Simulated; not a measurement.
**Worked sum: energy change on adding 4 H to slab B from H2 (gas)**

Consider the energy change on adding 4 H to slab B from H2 (gas). Reaction: cell B + 2 H2 (gas) → cell A. The sign is products less reactants.

A: a slab of C (diamond, Fd-3m) cut along (110), 16 atoms, rectangular cell of 2.53 × 3.57 Å (9.0 Å²), symmetry Pmna, 8.1 Å thick under 16 Å of vacuum, in-plane vectors held at the crystal's; planes from bottom to top: H2 | C2 × 6 | H2; added, foreign or displaced atoms, above the top plane and below the bottom plane: four times H bound to 1 C at 1.10 Å; against B it holds 4 H more, on a cell with two atoms a plane. Spin state of A with PBE: run without spin.

B: a slab of C (diamond, Fd-3m) cut along (110), 12 atoms, rectangular cell of 2.53 × 3.57 Å (9.0 Å²), symmetry Pmna, 6.0 Å thick under 16 Å of vacuum, in-plane vectors held at the crystal's; planes from bottom to top: C2 × 6; all atoms within 0.5 Å of the crystal's sites, so no reconstruction; spin state with PBE: run without spin.

Setting: static, neutral cells (PAW) whose structures rest at the PBE level. The program runs with its PAW set soft_1. Other levels take these structures. The lattices are those relaxed with PBE, so at other levels the solids can be strained. A dispersion term (D3(BJ), or D4 for r2SCAN) was computed beside these levels and is taken off wherever the name lacks it. Cell A has symmetry Pmna and got no random move, so less symmetric positions, which may lie lower, weren't tried.

Total energies of the cells in eV, at zero smearing width. They compare only within one column; the weights balance every element.

| cell | atoms | weight | r2SCAN |
|---|---|---|---|
| A: C(110) slab with 4 H | 16 | +1 | -3083.34437 |
| B: C(110) slab | 12 | −1 | -3012.40796 |
| H2 (gas) | 2 | −2 | -31.88931 |

r2SCAN: (-3083.34437) − (-3012.40796) − 2 × (-31.88931) = -7.158 eV.

What follows from the r2SCAN value: Per mole of the reaction as written, -7.158 eV × 96.485 = -690.6 kJ.
